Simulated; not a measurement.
Take NbC in the rock salt structure (space group Fm-3m, No. 225; a = 4.482 Å; relaxed with 0.1 eV smearing) as the base. Axes: x, y, z lie along the cube axes.

Method: r2SCAN (plane waves to 500 eV, PAW, scalar-relativistic without spin-orbit coupling).

Strains are applied to the cell and any free atomic positions relax; under biaxial strain the out-of-plane vector relaxes too.

One change was made to it. Results:

| quantity | base | after |
|---|---|---|
| pressure (mean of the normal stresses, compression positive) | 0.0 GPa | 13.7 GPa |
| energy relative to the base (free energy F) | 0 meV/atom | +37 meV/atom |

Q: Name the change that was made.
A) biaxial strain −0.92 %, plane normal [110], relaxed out of plane
B) uniaxial strain ε_xx = −1.95 %
C) uniaxial strain ε_zz = −3.71 %
D) strain tensor (xx, yy, zz, yz, xz, xy) = (+1.42, +2.03, −0.82, −0.04, +0.21, −1.53) %
E) uniaxial strain ε_xx = +0.48 %

A: C, uniaxial strain ε_zz = −3.71 %. For comparison, the energy relative to the base in the other runs: strain tensor (xx, yy, zz, yz, xz, xy) = (+1.42, +2.03, −0.82, −0.04, +0.21, −1.53) % gives +20 meV/atom; uniaxial strain ε_xx = −1.95 % gives +9.7 meV/atom; uniaxial strain ε_xx = +0.48 % gives +0.5 meV/atom; biaxial strain −0.92 %, plane normal [110], relaxed out of plane gives +4.0 meV/atom.

Whether these cells are dynamically stable was not tested. All final runs are without spin polarisation. An odd electron count without spin: NbC.

The program is an electronic-structure code.
